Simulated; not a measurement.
Adsorption energy and surface dipole of H on the unreconstructed (100) surface of rock-salt YN (top plane N + Y), one in a 2x2 cell, started at the site 'top Y', worked from the runs' numbers; total energies count from the potentials' own zero.

The numbers are results of r2SCAN, at the PBE geometry (plane waves to 500 eV, PAW), not measurements.

Model: 33-atom slab, 7.4 Å thick at the start under the adsorbate (thin: gaps and levels are the slab's own), 3x3x1 mesh, Fermi-Dirac 0.01 eV, dipole correction, single point; on the structure that PBE left, where symmetry holds H exactly above Y, so it could not slide to another site such as N; spin-polarised, no spin-orbit, no U, no dispersion correction. The slab shows no gap on its mesh. The program's check for a lower electronic state was not made.

```csv
quantity,value
slab with the adsorbate,-67982.898 eV
"clean slab, same cell and mesh",-67968.763 eV
"reference, ½ H2(g)",-15.945 eV
area of the cell,48.14 Å²
shift of the top vacuum level on adsorption,1.638 eV
```

Q: What is the adsorption energy against this reference?

A: E(slab + adsorbate) − E(slab) − E(reference) = 1.81 eV, so the adsorbate is less stable on top of Y than in the reference (this says nothing of other sites), at a coverage of 2.08 a nm².

Q: What dipole does the adsorbate add along the outward normal (Helmholtz relation, ε₀ = 0.005526 e/(V·Å))?

A: p = −ε₀·A·ΔV = -0.436 e·Å = -2.09 D; its negative end points to the vacuum, which raises the vacuum level.
